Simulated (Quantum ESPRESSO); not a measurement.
# Convergence series on ZnS (P6_3mc, 20 atoms in the cell)

```
ZnS
1.0
    3.73194     0.00000     0.00000
   -1.86597     3.23195     0.00000
    0.00000     0.00000    30.52578
Zn S
10 10
Direct
  0.66667   0.33333   0.20000
  0.33333   0.66667   0.70000
  0.00000   0.00000   0.80000
  0.00000   0.00000   0.30000
  0.66667   0.33333   0.90000
  0.33333   0.66667   0.40000
  0.33333   0.66667   0.10010
  0.66667   0.33333   0.60010
  0.00000   0.00000   0.00010
  0.00000   0.00000   0.50010
  0.66667   0.33333   0.27490
  0.33333   0.66667   0.77490
  0.00000   0.00000   0.07500
  0.00000   0.00000   0.57500
  0.66667   0.33333   0.67500
  0.33333   0.66667   0.17500
  0.00000   0.00000   0.87490
  0.00000   0.00000   0.37490
  0.33333   0.66667   0.47510
  0.66667   0.33333   0.97510
```

Method: PBE, GBRV 1.5 ultrasoft (PBE) pseudopotentials (plane waves; Quantum ESPRESSO 7.5).

The starting cell comes from a database of computed structures (which also holds hypothetical and non-ambient phases and stackings), without a prior relaxation at this level. Its lattice was rescaled by a random factor within 2.5 % of one. In the base run, with a pressure of about 8 GPa the cell is away from its equilibrium volume at this level.

Held fixed: ecutwfc = 50 Ry; ecutrho = 250 Ry; occupations = fixed; potentials = {Zn: zn_pbe_v1.uspp.F.UPF, S: s_pbe_v1.4.uspp.F.UPF}; nbnd = 136; conv_thr = 1e-10 Ry; mixing_beta = 0.4.

ΔF is the free energy per atom less that of the last row (automatic 10 10 1 0 0 0).

| K_POINTS | ΔF (meV/atom) | pressure (GPa) | largest force (eV/Å) | gap on the mesh (eV) | k-points | plane waves |
|---|---|---|---|---|---|---|
| automatic 1 1 1 0 0 0 | 3218.2 | 38.98 | 2.218 | 2.032 | 1 | 14751 |
| automatic 2 2 1 0 0 0 | 328.3 | 10.96 | 0.287 | 2.367 | 2 | 14866 |
| automatic 3 3 1 0 0 0 | 59.8 | 8.33 | 0.075 | 2.407 | 3 | 14916 |
| automatic 4 4 1 0 0 0 | 13.1 | 7.74 | 0.039 | 2.418 | 4 | 14866 |
| automatic 6 6 1 0 0 0 | 0.86 | 7.55 | 0.026 | 2.422 | 7 | 14916 |
| automatic 7 7 1 0 0 0 | 0.25 | 7.54 | 0.025 | 2.422 | 8 | 14890 |
| automatic 8 8 1 0 0 0 | 0.07 | 7.54 | 0.024 | 2.422 | 10 | 14890 |
| automatic 10 10 1 0 0 0 | 0.00 | 7.54 | 0.024 | 2.422 | 14 | 14902 |

Largest force within 0.01 eV/Å of the last row: from K_POINTS = automatic 6 6 1 0 0 0 on; the one before it is off by 0.015 eV/Å. The value it settles on is 0.024 eV/Å at this level of theory and with the other settings as held.

Pressure within 0.05 GPa of the last row: from K_POINTS = automatic 6 6 1 0 0 0 on; the one before it is off by 0.20 GPa. The value it settles on is 7.54 GPa at this level of theory and with the other settings as held.

The gap is read on the k-point mesh of the run and can differ from the gap over the whole zone at this level.
